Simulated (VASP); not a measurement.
**Si: transverse stress against strain**

Si (diamond, Fd-3m, 20.441 Å³/atom at rest, cube axes along x, y and z) under an equal strain ε along x and y, with z held. PBE in VASP (plane waves, PAW), 480 eV, 10×10×10 Γ-centred mesh, Gaussian smearing 0.05 eV; ions are relaxed within the symmetry of each cell. Stress is positive for a compressed cell.

Here s stands for strain and y for stress zz.

| strain (%) | stress zz (GPa) |
|---|---|
| -3.00 | ? |
| -1.50 | 1.87 |
| -1.00 | 1.21 |
| -0.50 | 0.59 |
| 0.00 | 0.01 |
| 0.50 | -0.54 |
| 1.00 | -1.06 |
| 1.50 | -1.55 |

Fit y of the 7 rows that show it with a straight line. Means: s 0, y 0.076. About the means, the sum of products is -7.9650 and the sum of squares of s is 7.0000; the slope is their ratio. Least squares gives y = 0.076 - 1.1379·s. Residuals (row less fit): 0.087, -0.004, -0.055, -0.066, -0.047, 0.002, 0.081; standard error 0.069 (degrees of freedom: 5). The slope gives the elastic constant 2C12 = 114 ± 3 GPa.

Problem. What does the fit predict for y at s = -3.00, and how far is the calculated value from it?

Solution. y = 0.076 - 1.1379 × (-3.0) = 3.490 GPa. The calculation gives 4.09 GPa, 0.600 GPa above the prediction (10.6 % of the range of y in the table). The row lies outside the fitted rows, so this is an extrapolation. From the scatter of the fitted rows alone, a prediction at this place has a standard error of 0.107 GPa, so the miss is 5.6 times that.

One order more, fitted to all 13 runs of the series, follows each within 0.02, so the miss is the next term of a smooth law. Rows are the converged runs of the series near zero and its far end; series whose fitted rows scatter by over a few per cent of the range, as at a crossing or softening among them, aren't shown in this form. Most that stay on the fit to the last digits aren't either.
